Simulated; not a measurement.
Terminations of the (0001) face of hexagonal La2O3 against the chemical potential of O. Δμ(O) runs from -5.66 eV (La-rich) to 0 (O-rich), a span set by the bulk's formation energy; reservoirs: fcc La, ½ O2(g). Values are surface energies in J/m², without vibrational terms. Labels give the top and bottom planes; other terminations than these are not in the comparison.

Method: PBE (plane waves to 420 eV, PAW).

```json
[
 {"Δμ(O) (eV)": "-5.66", "O / O (stoichiometric)": "0.64", "O / O (excess 1 O)": "4.65"},
 {"Δμ(O) (eV)": "-4.53", "O / O (stoichiometric)": "0.64", "O / O (excess 1 O)": "3.97"},
 {"Δμ(O) (eV)": "-3.40", "O / O (stoichiometric)": "0.64", "O / O (excess 1 O)": "3.30"},
 {"Δμ(O) (eV)": "-2.26", "O / O (stoichiometric)": "0.64", "O / O (excess 1 O)": "2.62"},
 {"Δμ(O) (eV)": "-1.13", "O / O (stoichiometric)": "0.64", "O / O (excess 1 O)": "1.95"},
 {"Δμ(O) (eV)": "0.00", "O / O (stoichiometric)": "0.64", "O / O (excess 1 O)": "1.27"}
]
```
